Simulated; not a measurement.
A structure of Pt-slab on hBN (a run towards one local minimum of the spacing) (layers strained to one cell) off equilibrium:

```xyz
46
Lattice="7.5265 0.0000 0.0000 -3.7632 6.5181 0.0000 0.0000 0.0000 27.9070" Properties=species:S:1:pos:R:3 pbc="T T T"
B      0.0000     1.4485     9.0000
B     -1.2544     3.6212     9.0000
B     -2.5088     5.7939     9.0000
B      2.5088     1.4485     9.0000
B      1.2544     3.6212     9.0000
B      0.0000     5.7939     9.0000
B      5.0176     1.4485     9.0000
B      3.7632     3.6212     9.0000
B      2.5088     5.7939     9.0000
N      1.2544     0.7242     9.0000
N      0.0000     2.8969     9.0000
N     -1.2544     5.0696     9.0000
N      3.7632     0.7242     9.0000
N      2.5088     2.8969     9.0000
N      1.2544     5.0696     9.0000
N      6.2720     0.7242     9.0000
N      5.0176     2.8969     9.0000
N      3.7632     5.0696     9.0000
Pt     1.6128     0.3104    12.1000
Pt     1.0752     3.1039    12.1000
Pt     0.5376     5.8973    12.1000
Pt     3.7632     2.1727    12.1000
Pt     3.2256     4.9662    12.1000
Pt     6.4512     1.2415    12.1000
Pt    -1.6128     4.0350    12.1000
Pt     2.1504     1.8623    14.3690
Pt     1.6128     4.6558    14.3690
Pt     4.8384     0.9312    14.3690
Pt     4.3008     3.7246    14.3690
Pt     0.0000     0.0000    14.3690
Pt    -0.5376     2.7935    14.3690
Pt    -1.0752     5.5869    14.3690
Pt     3.2256     0.6208    16.6380
Pt     2.6880     3.4142    16.6380
Pt     2.1504     6.2077    16.6380
Pt     5.3760     2.4831    16.6380
Pt    -2.6880     5.2766    16.6380
Pt     0.5376     1.5519    16.6380
Pt     0.0000     4.3454    16.6380
Pt     1.6128     0.3104    18.9070
Pt     1.0752     3.1039    18.9070
Pt     0.5376     5.8973    18.9070
Pt     3.7632     2.1727    18.9070
Pt     3.2256     4.9662    18.9070
Pt     6.4512     1.2415    18.9070
Pt    -1.6128     4.0350    18.9070
```

The numbers are results of PBE+D3(BJ) (plane waves to 420 eV, PAW), not measurements. Scalar-relativistic, without spin–orbit coupling. Its k-point mesh 5×5×1, Fermi–Dirac width 0.05 eV. A dipole correction is on.

### Question
What forces act on the atoms (eV/Å, in the order given)?

### Answer
```tsv
atom	Fx	Fy	Fz
B1	-0.004	0.080	0.189
B2	-0.015	-0.006	0.238
B3	0.071	-0.036	0.189
B4	0.080	0.049	0.158
B5	0.013	-0.010	0.238
B6	0.003	0.016	0.238
B7	-0.082	0.045	0.158
B8	0.002	-0.093	0.158
B9	-0.067	-0.043	0.189
N10	0.001	-0.029	-0.165
N11	0.010	-0.042	-0.278
N12	-0.041	0.012	-0.278
N13	0.013	0.024	-0.293
N14	0.014	-0.023	-0.293
N15	0.031	0.030	-0.278
N16	0.024	0.015	-0.165
N17	-0.027	-0.001	-0.293
N18	-0.025	0.014	-0.165
Pt19	0.014	-0.007	0.249
Pt20	-0.001	0.027	0.285
Pt21	-0.023	-0.015	0.285
Pt22	0.000	0.000	0.344
Pt23	-0.013	-0.009	0.249
Pt24	-0.001	0.016	0.249
Pt25	0.025	-0.012	0.285
Pt26	0.001	0.001	0.382
Pt27	0.020	-0.009	0.365
Pt28	-0.001	0.000	0.382
Pt29	0.000	-0.001	0.382
Pt30	0.000	0.000	0.390
Pt31	-0.018	-0.012	0.365
Pt32	-0.002	0.022	0.365
Pt33	-0.003	0.000	-0.357
Pt34	0.002	0.003	-0.357
Pt35	0.001	0.000	-0.359
Pt36	0.001	-0.003	-0.357
Pt37	0.000	0.001	-0.359
Pt38	0.000	-0.001	-0.359
Pt39	0.000	0.000	-0.381
Pt40	0.000	-0.002	-0.228
Pt41	0.000	0.002	-0.228
Pt42	-0.002	-0.001	-0.228
Pt43	0.000	0.000	-0.232
Pt44	-0.002	0.001	-0.228
Pt45	0.001	0.001	-0.228
Pt46	0.002	-0.001	-0.228
```
